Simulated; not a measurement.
# Convergence series on Si3N4 (P1, 14 atoms in the cell)

```
CELL_PARAMETERS angstrom
      7.60454     0.00000     0.00000
     -3.80227     6.58573     0.00000
      0.00000     0.00000     2.90520
ATOMIC_POSITIONS crystal
  Si 0.23386 0.83047 0.74367
  Si 0.75912 0.16716 0.24783
  Si 0.39675 0.22523 0.22608
  Si 0.58762 0.76252 0.73607
  Si 0.16580 0.39176 0.74321
  Si 0.83466 0.60473 0.23981
  N  0.32531 0.66448 0.73825
  N  0.67697 0.33602 0.23347
  N  0.96609 0.67649 0.76771
  N  0.03869 0.33917 0.25226
  N  0.30343 0.96434 0.25701
  N  0.69962 0.02729 0.76359
  N  0.34003 0.30980 0.77927
  N  0.67206 0.70052 0.27177
```

Level of theory: HSE06, PAW files made with PBE (plane waves).

The starting cell comes from a database of computed structures (which also holds hypothetical and non-ambient phases and stackings), without a prior relaxation at this level. Its atoms were displaced at random from the sites of space group no. 176. In the base run, forces exceed 1 eV/Å. The program's pressure includes its estimate of the finite-basis (Pulay) stress.

Held fixed: basis.ecutwfc = 420 eV; hamiltonian.xc = hse06; hamiltonian.pseudopotentials = {kind: paw} (the program's default PAW files); scf.occupations.method = fermi_dirac; scf.occupations.width = 0.01 eV.

ΔF is the free energy per atom less that of the last row (3 3 6).

The series runs over kpoints.mp_grid.grid = 1 1 2; 2 2 3; 2 2 4; 3 3 6.

From which setting on does the energy stay within 10 meV/atom of the last one?

From kpoints.mp_grid.grid = 2 2 4 on; the one before it is off by 20 meV/atom. Only the last setting checks this, so the series should go further.

From which setting on does the gap on the mesh stay within 0.02 eV of the last one?

From kpoints.mp_grid.grid = 2 2 4 on; the one before it is off by 0.026 eV. Only the last setting checks this, so the series should go further.

```csv
kpoints.mp_grid.grid,ΔF (meV/atom),pressure (GPa),largest force (eV/Å),gap on the mesh (eV),k-points
1 1 2,146.0,2.27,5.765,5.284,2
2 2 3,19.8,2.10,5.878,5.225,8
2 2 4,3.7,2.02,5.890,5.204,12
3 3 6,0.00,2.03,5.894,5.199,28
```

Gaps are taken between levels on the mesh.

Keys are those of the program.
